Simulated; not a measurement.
A bare Nb wire along [110], 15 atoms a period, off equilibrium:

```yaml
crystal:
  lattice:
    - [16.00000, 0.00000, 0.00000]
    - [0.00000, 18.00000, 0.00000]
    - [0.00000, 0.00000, 4.68105]
  atoms:
    - { symbol: Nb, position: [0.35372, 0.31611, 0.50000] }
    - { symbol: Nb, position: [0.35372, 0.40806, 0.00000] }
    - { symbol: Nb, position: [0.35372, 0.50000, 0.50000] }
    - { symbol: Nb, position: [0.35372, 0.59194, 0.00000] }
    - { symbol: Nb, position: [0.35372, 0.68389, 0.50000] }
    - { symbol: Nb, position: [0.50000, 0.31611, 0.00000] }
    - { symbol: Nb, position: [0.50000, 0.40806, 0.50000] }
    - { symbol: Nb, position: [0.50000, 0.50000, 0.00000] }
    - { symbol: Nb, position: [0.50000, 0.59194, 0.50000] }
    - { symbol: Nb, position: [0.50000, 0.68389, 0.00000] }
    - { symbol: Nb, position: [0.64628, 0.31611, 0.50000] }
    - { symbol: Nb, position: [0.64628, 0.40806, 0.00000] }
    - { symbol: Nb, position: [0.64628, 0.50000, 0.50000] }
    - { symbol: Nb, position: [0.64628, 0.59194, 0.00000] }
    - { symbol: Nb, position: [0.64628, 0.68389, 0.50000] }
```

Calculation: PBE (plane waves to 420 eV, PAW). Mesh 1×1×14. No spin polarisation, so a magnetic state wasn't tested. One-dimensional cell, images about 11 Å apart. An idealised model, cut from the bulk lattice. Values not marked SOC lack spin–orbit coupling. Fermi–Dirac width 0.05 eV.

Problem. What forces act on the atoms (eV/Å, in the order given)?

Solution. 
| atom | Fx | Fy | Fz |
|---|---|---|---|
| Nb1 | 1.477 | 2.053 | 0.000 |
| Nb2 | 0.548 | -0.499 | 0.000 |
| Nb3 | 0.276 | 0.000 | 0.000 |
| Nb4 | 0.548 | 0.499 | 0.000 |
| Nb5 | 1.477 | -2.053 | 0.000 |
| Nb6 | 0.000 | 1.088 | 0.000 |
| Nb7 | 0.000 | -1.030 | 0.000 |
| Nb8 | 0.000 | 0.000 | 0.000 |
| Nb9 | 0.000 | 1.030 | 0.000 |
| Nb10 | 0.000 | -1.088 | 0.000 |
| Nb11 | -1.477 | 2.053 | 0.000 |
| Nb12 | -0.548 | -0.499 | 0.000 |
| Nb13 | -0.276 | 0.000 | 0.000 |
| Nb14 | -0.548 | 0.499 | 0.000 |
| Nb15 | -1.477 | -2.053 | 0.000 |
